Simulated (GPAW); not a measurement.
GPAW run on bcc Na with every second densest-packed plane of atoms missing (1 atoms in the cell): self-consistent single point.

Method: PBE, GPAW PAW datasets PBE (gpaw-data 1.0.1) (plane waves; GPAW 25.7.0).

The change in words: 2 x 1 x 1 supercell, one Na atom taken out, nothing relaxed; kpts: 8 8 8 → 4 8 8. Reference geometry:
```
CELL_PARAMETERS angstrom
     -2.14065     2.14065     2.14065
      2.14065    -2.14065     2.14065
      2.14065     2.14065    -2.14065
ATOMIC_POSITIONS crystal
  Na 0.00000 0.00000 0.00000
```

Reference input (self-consistent single point, DFT PBE, plane waves, GPAW PAW datasets PBE (gpaw-data 1.0.1)): mode = pw; ecut = 800 eV; xc = PBE; kpts = 8 8 8; mesh shift (steps) = 0 0 0; occupations.name = fermi-dirac; occupations.width = 0.1 eV; nbands = -5; convergence.density = 1e-05 e/electron; convergence.energy = 1e-05 eV/electron; symmetry.symmorphic = false; symmetry.tolerance = 0.0005. This run's input differs from it in these lines:

```diff
@@ -5,6 +5,6 @@
 atoms = Atoms(['Na'],
-              cell=[[-2.140650, 2.140650, 2.140650],
+              cell=[[-4.281300, 4.281300, 4.281300],
                     [2.140650, -2.140650, 2.140650],
                     [2.140650, 2.140650, -2.140650]],
-              positions=[[0.000000, 0.000000, 0.000000]],
+              positions=[[-2.140650, 2.140650, 2.140650]],
               pbc=True)
@@ -13,3 +13,3 @@
             xc='PBE',
-            kpts={'size': (8, 8, 8), 'gamma': True},
+            kpts={'size': (4, 8, 8), 'gamma': True},
             occupations={'name': 'fermi-dirac', 'width': 0.1},
```

Output (repeated stretches shortened):

```
     iter     time        total  log10-change:
                         energy   eigst   dens
iter:   1 --:--:--    -1.019833
iter:   2 --:--:--    -1.021531   -1.57  -1.59
iter:   3 --:--:--    -1.023318   -2.07  -1.61
iter:   4 --:--:--    -1.026819   -2.66  -2.11
iter:   5 --:--:--    -1.024240   -3.18  -2.60
iter:   6 --:--:--    -1.024183   -4.35  -3.16
iter:   7 --:--:--    -1.024177c  -5.22  -3.26
iter:   8 --:--:--    -1.024210c  -5.00  -3.21
iter:   9 --:--:--    -1.024208c  -5.99  -3.94
iter:  10 --:--:--    -1.024208c  -6.89  -4.09
iter:  11 --:--:--    -1.024208c  -7.44c -4.24
iter:  12 --:--:--    -1.024208c  -8.38c -5.06c
Converged after 12 iterations.

Dipole moment: (0.000000, -0.000000, 0.000000) |e|*Ang

Energy contributions relative to reference atoms: (reference = -4418.610498)

Kinetic:         +0.163375
Potential:       -0.325172
External:        +0.000000
XC:              -0.820990
Entropy (-ST):   -0.020277
Local:           -0.031282
SIC:             +0.000000
--------------------------
Free energy:     -1.034346
Extrapolated:    -1.024208

Showing only first 2 kpts
 Kpt  Band  Eigenvalues  Occupancy
  0     1    -26.57057    2.00000
  0     2    -26.56770    2.00000
  0     3     -3.27345    2.00000
  0     4      0.90589    0.00000

  1     1    -26.57419    2.00000
  1     2    -26.56922    2.00000
  1     3     -3.01100    2.00000
  1     4      1.14917    0.00000

Fermi level: -1.26279

No gap
No difference between direct/indirect transitions
Energy (eV): -1.024208

Forces in eV/Ang:
  0 Na    0.00000    0.00000    0.00000

Stress tensor:
     0.005440    -0.000000    -0.000000
    -0.000000     0.001720     0.000275
    -0.000000     0.000275     0.001720
Stress (GPa, Voigt): [ 0.8715  0.2756  0.2756  0.0441 -0.     -0.    ]
```

The run converged in 12 iterations. GPAW prints stress with tension positive. Against the reference run the free energy goes up by 288 meV/atom. In so small a cell the missing atom repeats through a whole plane, which leaves separate flat sheets of atoms, so this is not the formation energy of an isolated vacancy.

The starting cell has typed, rounded lattice constants, without a prior relaxation at this level. Its lattice was rescaled by up to half a per cent.
